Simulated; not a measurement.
# Point-defect migration in LiTaO3 (R3c)

Some mobile defects of LiTaO3 (R3c). Calculation: PBE, PAW (plane waves to 420 eV).

Barriers are those of the lowest checked hop between equivalent sites, from the lowest site run (climbing-image NEB, static, fixed cells, no finite-size terms; on the finer meshes named, energies are single points at the band's geometries). One hop need not carry long-range diffusion, and untried routes could be lower. Saddle orders were checked for a part of the study's bands only and are not shown. Vacancies start on their lattice site; split forms were not set up. Charge states are imposed. Spin-orbit coupling is left out.

| Defect | Route | Hop (Å) | Direction in the unit cell | Neighbours at the saddle | Cell, k-point mesh |
|---|---|---|---|---|---|
| Li vacancy, charge -1 | a nearby Li jumps into the vacancy | 3.81 | (0.34, -0.33, 0.17) | O at 1.75, O at 1.80, O at 2.14, O at 2.23 Å | 120 sites, 2×2×2 shifted along c |
| interstitial Li, charge +1 | collective: two Li atoms move about 3.1 Å each | 3.10 | (0.33, -0.34, 0.05) | Li at 2.01; O at 1.76, O at 1.84, O at 1.85, O at 1.96 Å | 120 sites, 2×2×2 shifted along c |
| O vacancy, charge +2 | a nearby O jumps into the vacancy | 2.45 | (-0.21, 0.33, 0.00) | Li at 1.94, Li at 2.02; Ta at 1.87 Å | 120 sites, 2×2×2 shifted along c |

Problem. Order these hops by barrier, lowest first, with values.

Solution. O vacancy, charge +2: 0.76 eV; interstitial Li, charge +1: 1.06 eV; Li vacancy, charge -1: 1.12 eV. Gaps under about 0.1 eV are within the calculation's error.
